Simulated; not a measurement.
A working input for Ni₃Se (P6_3/mmc, 8 atoms in the cell) (DFT, LDA (PW92), plane waves, PAW files made with PBE):

Input:
```yaml
# Ni3Se
crystal:
  lattice:
    - [5.152550, 0.000000, 0.000000]
    - [-2.576275, 4.462239, 0.000000]
    - [0.000000, 0.000000, 4.183440]
  atoms:
    - { symbol: Ni, position_ang: [1.268300, 0.732253, 3.137580], spin: 2.0 }
    - { symbol: Ni, position_ang: [1.307975, 3.729986, 1.045860], spin: 2.0 }
    - { symbol: Ni, position_ang: [0.000000, 1.464507, 1.045860], spin: 2.0 }
    - { symbol: Ni, position_ang: [2.576275, 2.997732, 3.137580], spin: 2.0 }
    - { symbol: Ni, position_ang: [3.884250, 0.732253, 3.137580], spin: 2.0 }
    - { symbol: Ni, position_ang: [-1.307975, 3.729986, 1.045860], spin: 2.0 }
    - { symbol: Se, position_ang: [2.576278, 1.487412, 1.045860] }
    - { symbol: Se, position_ang: [-0.000003, 2.974827, 3.137580] }
kpoints:
  mp_grid: { grid: [5, 5, 6] }
hamiltonian:
  xc: lda
  pseudopotentials: { paw: { folder: ./paw }, kind: paw }
magnetization:
  spin_polarized: true
scf:
  occupations: { method: fermi_dirac, width: 0.0037 Ry }
output:
  forces: true
  eigenvalues: true
  stress: true
```

The run converged in 15 iterations: free energy E − TS (on the zero of these files) -45406.1891 eV; Fermi level (on the code's own zero) 17.24 eV; pressure -11.60 GPa; largest force (vector length) 0.109 eV/Å; size of the cell's spin moment 0.00 μB. Each of these slips is then made, one at a time:

(1)
```diff
-  mp_grid: { grid: [5, 5, 6] }
+  mp_grid: { grid: [1, 1, 1] }
```

(2)
fractional positions typed under position_ang

(3)
```diff
-    - { symbol: Ni, position_ang: [1.268300, 0.732253, 3.137580], spin: 2.0 }
-    - { symbol: Ni, position_ang: [1.307975, 3.729986, 1.045860], spin: 2.0 }
-    - { symbol: Ni, position_ang: [0.000000, 1.464507, 1.045860], spin: 2.0 }
-    - { symbol: Ni, position_ang: [2.576275, 2.997732, 3.137580], spin: 2.0 }
-    - { symbol: Ni, position_ang: [3.884250, 0.732253, 3.137580], spin: 2.0 }
-    - { symbol: Ni, position_ang: [-1.307975, 3.729986, 1.045860], spin: 2.0 }
+    - { symbol: Ni, position_ang: [1.268300, 0.732253, 3.137580] }
+    - { symbol: Ni, position_ang: [1.307975, 3.729986, 1.045860] }
+    - { symbol: Ni, position_ang: [0.000000, 1.464507, 1.045860] }
+    - { symbol: Ni, position_ang: [2.576275, 2.997732, 3.137580] }
+    - { symbol: Ni, position_ang: [3.884250, 0.732253, 3.137580] }
+    - { symbol: Ni, position_ang: [-1.307975, 3.729986, 1.045860] }
```

### Question
What happens in each case?

### Answer

(1) A single k-point for a small metallic cell. The run converged in 12 iterations without an error; against the sound input the free energy rises by 216 meV/atom, the pressure goes from -11.60 to -3.46 GPa, the largest force goes from 0.109 to 1.345 eV/Å and the size of the net moment goes from 0.00 to 0.50 μB/atom.

(2) Fractional and Cartesian coordinates mixed up. The program stopped before any SCF iteration.
```
SCF: the overlap matrix is not positive definite, so this SCF or pass stopped before solving anything: energies and bands computed with it would not be physical. With PAW pseudopotential files every eigenvalue of that matrix must be above 0; at 76 of 76 k-points the lowest is not, and the worst, at k-point 19 (counted from zero), is -2.9e-1 (as com [...]
```

(3) A spin-polarised run without starting moments. The run converged in 22 iterations, and against the sound input the free energy stays essentially unchanged (within 1 meV/atom), the pressure stays at -11.60 GPa and the largest force stays at 0.109 eV/Å.

The starting cell comes from a database of computed structures (which also holds hypothetical and non-ambient phases and stackings), without a prior relaxation at this level. The starting moments vanished: the run ended non-magnetic, which need not be the lowest state. The program warned that a starting moment was not kept. In the base run, with a pressure of about -12 GPa the cell is away from its equilibrium volume at this level. The program's pressure includes its estimate of the finite-basis (Pulay) stress.

Left out of this page: 3 runs of the series outside the window shown, repeating another row's setting, or not comparable; 1 run of the series stopped by limits of time or memory.
